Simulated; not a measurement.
Defect migration in rock-salt ZrN: N vacancy, neutral cell. The step: one N atom jumps into the vacancy from a nearby N site; the atom moves 3.28 Å along (0.00, 0.51, 0.51) of the unit cell; the moving atom starts with neighbours 2 Zr at 2.28, 2 Zr at 2.29, 2 Zr at 2.31 Å and ends with 2 Zr at 2.28, 2 Zr at 2.29, 2 Zr at 2.31 Å. DFT values are from the program (plane-wave PAW, 420 eV unless said) in a cell of 64 host sites, spin-restricted, static, with no finite-size correction. Forms of the defect that were not tried may lie lower. For the PBE band: the saddle point's order was not checked, and it lies on a symmetry element of the cell, where a band can be held.

| Level | Forward barrier (eV) | Cost of the band or of the saddle's single point |
|---|---|---|
| CHGNet universal potential (has no charge state), its own band | 1.71 | - |
| PBE, a 3×3×3 k-point mesh shifted by half a step, band relaxed | 3.31 | around 21 core-hours (rough) |
| PBE, a 4×4×4 k-point mesh shifted by half a step, same geometries | 3.30 | around 21 core-minutes (rough) |
| r2SCAN at 500 eV, a 3×3×3 k-point mesh shifted by half a step, same geometries | 3.42 | around 18 core-minutes (rough) |

The program is an electronic-structure code.
